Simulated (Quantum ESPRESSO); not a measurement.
How a calculation on HfRh (Pm-3m, 2 atoms in the cell) responds to its settings

```xyz
2
Lattice="3.2270 0.0000 0.0000 0.0000 3.2270 0.0000 0.0000 0.0000 3.2270" Properties=species:S:1:pos:R:3 pbc="T T T"
Rh     1.6135     1.6135     1.6135
Hf     0.0000     0.0000     0.0000
```

Base run A: PBEsol, SSSP 1.1.2 efficiency (PBE) pseudopotentials run with Quantum ESPRESSO, self-consistent single point.

Its settings: ecutwfc = 60 Ry; occupations = smearing; smearing = cold; degauss = 0.0147 Ry; input_dft = pbesol; potentials = {Rh: Rh_ONCV_PBE-1.0.oncvpsp.upf, Hf: Hf-sp.oncvpsp.upf}; K_POINTS = automatic 7 7 7 0 0 0; conv_thr = 1e-10 Ry.

The starting cell comes from a database of published, mostly measured structures (it also holds non-ambient and calculated ones), without a prior relaxation at this level. Spin polarisation is off.

A dash stands where there is no value to compare (another energy zero or no entropy term, no result, no spin, no clean gap, or a mesh too coarse for one). 

Runs:
- B: vdw_corr: default → grimme-d3; dftd3_version: default → 3; dftd3_threebody: default → false [PBEsol-D3(0)]
- C: vdw_corr: default → grimme-d3; dftd3_version: default → 4; dftd3_threebody: default → false [PBEsol-D3(BJ)]
- D: vdw_corr: default → grimme-d3; dftd3_version: default → 4; dftd3_threebody: default → true [PBEsol-D3(BJ) with three-body term]

```json
[
 {"run": "A", "pressure (GPa)": "0.96", "dispersion energy (eV/atom)": "–"},
 {"run": "B", "pressure (GPa)": "-3.22", "dispersion energy (eV/atom)": "-0.418"},
 {"run": "C", "pressure (GPa)": "-4.73", "dispersion energy (eV/atom)": "-0.591"},
 {"run": "D", "pressure (GPa)": "-3.54", "dispersion energy (eV/atom)": "-0.529"}
]
```

Run C against A: The pressure goes from 0.96 to -4.73 GPa.

Run D against A: The pressure goes from 0.96 to -3.54 GPa.
